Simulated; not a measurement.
Starting geometry of a relaxation of a model of amorphous Si20Zr4O48, as a machine-learned potential (CHGNet) left it. It is a model cell: composition and starting density were chosen by hand, and all elements were melted together.

```
ZrO12Si5
1.0
   10.07194     0.00000     0.00000
    0.00000    10.07194     0.00000
    0.00000     0.00000    10.07194
Si Zr O
20 4 48
Direct
  0.42902   0.80176   0.28280
  0.24405   0.29033   0.29760
  0.68206   0.64802   0.30591
  0.17044   0.41463   0.58258
  0.29246   0.30824   0.86805
  0.05272   0.69071   0.64946
  0.19214   0.98906   0.36018
  0.64405   0.15764   0.32792
  0.54720   0.10507   0.62583
  0.77866   0.62936   0.78004
  0.89766   0.26547   0.64859
  0.95768   0.80673   0.22045
  0.31087   0.01250   0.77678
  0.04641   0.99404   0.61951
  0.81791   0.38756   0.93262
  0.20682   0.72301   0.10880
  0.06357   0.30095   0.06695
  0.73840   0.93424   0.80493
  0.68008   0.41066   0.46286
  0.29477   0.71207   0.83387
  0.03725   0.97026   0.95936
  0.54587   0.37538   0.12613
  0.49602   0.44501   0.71107
  0.68106   0.97045   0.13279
  0.51277   0.87631   0.16556
  0.90763   0.63216   0.68255
  0.34943   0.86843   0.84057
  0.80922   0.75285   0.27313
  0.03167   0.34571   0.61552
  0.11782   0.34421   0.21131
  0.89839   0.89649   0.09493
  0.32013   0.69719   0.22214
  0.93042   0.10843   0.61730
  0.38927   0.61942   0.74630
  0.66716   0.53534   0.71573
  0.62569   0.55490   0.18443
  0.14013   0.57585   0.56939
  0.18361   0.87636   0.05661
  0.91916   0.36661   0.05580
  0.04690   0.14157   0.04328
  0.82567   0.54970   0.91309
  0.42310   0.38319   0.92526
  0.02138   0.83674   0.58184
  0.15235   0.04070   0.50720
  0.32961   0.90135   0.36622
  0.76602   0.05576   0.30132
  0.86102   0.29702   0.80306
  0.14373   0.00633   0.75593
  0.05693   0.90661   0.30630
  0.27392   0.36833   0.70840
  0.68252   0.00154   0.94040
  0.54212   0.24303   0.70635
  0.37819   0.34334   0.22690
  0.23269   0.35391   0.44756
  0.26885   0.64564   0.98084
  0.52910   0.43143   0.51312
  0.15797   0.35071   0.94414
  0.55145   0.72970   0.36596
  0.05600   0.68531   0.16785
  0.71214   0.77355   0.80789
  0.74639   0.55221   0.42060
  0.56448   0.12287   0.46400
  0.13958   0.72464   0.78120
  0.67485   0.33772   0.98266
  0.67070   0.32133   0.32200
  0.57069   0.15037   0.17940
  0.90125   0.94696   0.81020
  0.40045   0.03271   0.64560
  0.31616   0.14565   0.87109
  0.78079   0.31798   0.55032
  0.66332   0.00259   0.67861
  0.23164   0.12768   0.28572
```

Method: PBE, scalar-relativistic without spin-orbit coupling (plane waves to 420 eV, PAW). Sampling: the zone centre alone; Fermi-Dirac width 0.02 eV; no spin polarisation. The cell may change its volume and shape.

Bonds are counted up to Si-Si 2.60 Å, Si-Zr 2.93 Å, Si-O 1.90 Å, Zr-Zr 3.41 Å, Zr-O 2.65 Å, O-O 1.58 Å. Two cations that share two anions don't count as bonded, nor two that share one unless they lie closer than Si-Si 2.38 Å, Si-Zr 2.85 Å, Zr-Zr 3.32 Å.

### Question
What does the relaxation do?

### Answer
The energy falls by 10 meV/atom in 11 steps, and the largest force component goes from 0.49 to 0.020 eV/Å. Self-consistency was reached. The volume changes by -1.5 %, to 1006.4 Å³ (the energy change holds a step of up to some meV/atom where a fresh plane-wave basis is taken at the new cell). Stress components of up to 0.0 GPa stay. Mean coordination at one set of cut-offs (metal atoms count anions alone where O, N, F or Cl are present): Si 4.00 to 4.00, Zr 5.50 to 5.50, O 2.12 to 2.12.

### Question
Which 12 atoms move most, and how (Å, apart from the cell's own change and a common shift)?

### Answer

```csv
atom,dx,dy,dz
O35,0.01,-0.07,0.24
O51,-0.12,0.18,-0.02
O46,-0.10,-0.16,-0.05
O60,-0.12,0.06,0.14
O63,-0.09,0.14,0.10
O28,0.06,-0.10,-0.16
O56,0.07,0.17,0.05
O32,0.11,-0.09,-0.11
O41,0.07,0.11,0.12
O59,0.09,-0.10,-0.12
O25,0.04,-0.10,-0.11
Si10,-0.03,0.04,0.14
```
